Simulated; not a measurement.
LaN (model structure, from the zincblende type, F-43m, No. 216), treated with PBE0 form with 35 % exact exchange (plane waves, PAW).

Settings: plane-wave cutoff 460 eV, 8×8×8 k mesh, Fermi–Dirac smearing 0.01 eV, scalar-relativistic PAW data made under PBE.

Cell (relaxed with PBEsol):

```xyz
2
Lattice="0.0000 2.7732 2.7732 2.7732 0.0000 2.7732 2.7732 2.7732 0.0000" Properties=species:S:1:pos:R:3 pbc="T T T"
N      4.1598     4.1598     4.1598
La     0.0000     0.0000     0.0000
```

### Question
Estimate the band gap, smallest direct gap on the k points sampled and Γ–Γ gap that the calculation returns.

### Answer

band gap: 3.57 eV (on the SCF k mesh)
smallest direct gap on the k points sampled: 4.66 eV
Γ–Γ gap: 5.99 eV

Note: the cell keeps the symmetry of its start, so it can be a saddle point; cell and atoms aren't relaxed at this level (pressure 2.2 GPa).

Spin–orbit coupling is not included.

Static lattice: no zero-point or thermal effects.

Cost on a shared machine: roughly 3 core-minutes.

A model structure was made by putting elements into a prototype or built by hand; it is no filed structure, need not be a known phase, and can be a saddle point held by its symmetry.

The program is a code for electronic structure.
